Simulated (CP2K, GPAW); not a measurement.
A GPAW input for a self-consistent single point of WS2 (P1, 6 atoms in the cell) (DFT PBE, plane waves, GPAW PAW datasets PBE (gpaw-data 1.0.1)):

```python
from ase import Atoms
from ase.units import GPa
from gpaw import GPAW, PW, FermiDirac

atoms = Atoms(['W', 'W', 'S', 'S', 'S', 'S'],
              cell=[[3.184220, 0.000000, 0.000000],
                    [-1.592110, 2.757615, 0.000000],
                    [0.000000, 0.000000, 12.978280]],
              scaled_positions=[[0.331454, 0.662972, 0.248841],
                                [0.669291, 0.338833, 0.750591],
                                [0.336107, 0.667834, 0.631871],
                                [0.670549, 0.337554, 0.369290],
                                [0.664389, 0.329188, 0.128963],
                                [0.328210, 0.663619, 0.870444]],
              pbc=True)

calc = GPAW(mode=PW(550),
            xc='PBE',
            kpts={'size': (6, 6, 2), 'gamma': True},
            occupations=FermiDirac(0.0),
            nbands=-6,
            convergence={'bands': -4},
            symmetry={'symmorphic': False, 'tolerance': 0.0005},
            maxiter=120,
            txt='-')

atoms.calc = calc

energy = atoms.get_potential_energy()
print('Energy (eV):', round(energy, 6))
forces = atoms.get_forces()
print('Forces (eV/Ang):')
print(forces.round(5))
stress = atoms.get_stress()
print('Stress (GPa, Voigt):', (stress / GPa).round(4))
```

Q: Give the CP2K input for the same structure, mesh, smearing and functional.

A: This is the input that was run; spellings and numerical settings could be chosen otherwise.

```
&GLOBAL
  PROJECT scf
  RUN_TYPE ENERGY_FORCE
  PRINT_LEVEL MEDIUM
&END GLOBAL
&FORCE_EVAL
  METHOD Quickstep
  STRESS_TENSOR ANALYTICAL
  &DFT
    BASIS_SET_FILE_NAME BASIS_MOLOPT_UZH
    POTENTIAL_FILE_NAME POTENTIAL_UZH
    &QS
      METHOD GPW
      EPS_DEFAULT 1E-10
    &END QS
    &MGRID
      CUTOFF 500
      REL_CUTOFF 60
      NGRIDS 5
    &END MGRID
    &SCF
      SCF_GUESS ATOMIC
      EPS_SCF 1E-6
      MAX_SCF 100
      ADDED_MOS 9
      &DIAGONALIZATION
        ALGORITHM STANDARD
      &END DIAGONALIZATION
      &MIXING
        METHOD BROYDEN_MIXING
        ALPHA 0.4
        NBUFFER 12
        BETA 1
      &END MIXING
    &END SCF
    &KPOINTS
      SCHEME MONKHORST-PACK 6 6 2
      GAMMA_CENTERED T
    &END KPOINTS
    &XC
      &XC_FUNCTIONAL PBE
      &END XC_FUNCTIONAL
    &END XC
    &PRINT
      &MO
        EIGENVALUES T
        OCCUPATION_NUMBERS T
        NDIGITS 8
        FILENAME mo
        &EACH
          QS_SCF 0
        &END EACH
        ADD_LAST NUMERIC
      &END MO
      &MULLIKEN ON
      &END MULLIKEN
    &END PRINT
  &END DFT
  &SUBSYS
    &CELL
      A 3.18422000 0.00000000 0.00000000
      B -1.59211000 2.75761500 0.00000000
      C 0.00000000 0.00000000 12.97828000
      PERIODIC XYZ
    &END CELL
    &COORD
      SCALED
      W        0.33145400     0.66297200     0.24884100
      W        0.66929100     0.33883300     0.75059100
      S        0.33610700     0.66783400     0.63187100
      S        0.67054900     0.33755400     0.36929000
      S        0.66438900     0.32918800     0.12896300
      S        0.32821000     0.66361900     0.87044400
    &END COORD
    &KIND W
      BASIS_SET DZVP-MOLOPT-PBE-GTH-q14
      POTENTIAL GTH-PBE-q14
    &END KIND
    &KIND S
      BASIS_SET DZVP-MOLOPT-PBE-GTH-q6
      POTENTIAL GTH-PBE-q6
    &END KIND
  &END SUBSYS
  &PRINT
    &FORCES ON
    &END FORCES
    &STRESS_TENSOR ON
    &END STRESS_TENSOR
  &END PRINT
&END FORCE_EVAL
```

Basis, cutoffs, solver keys and any potentials are the target program's own. This input uses DFT PBE, GPW, DZVP-MOLOPT-PBE-GTH basis, GTH-PBE potentials (POTENTIAL_UZH).

The starting cell comes from a database of computed structures (which also holds hypothetical and non-ambient phases and stackings), without a prior relaxation at this level. Its atoms were displaced at random from the sites of space group no. 194.
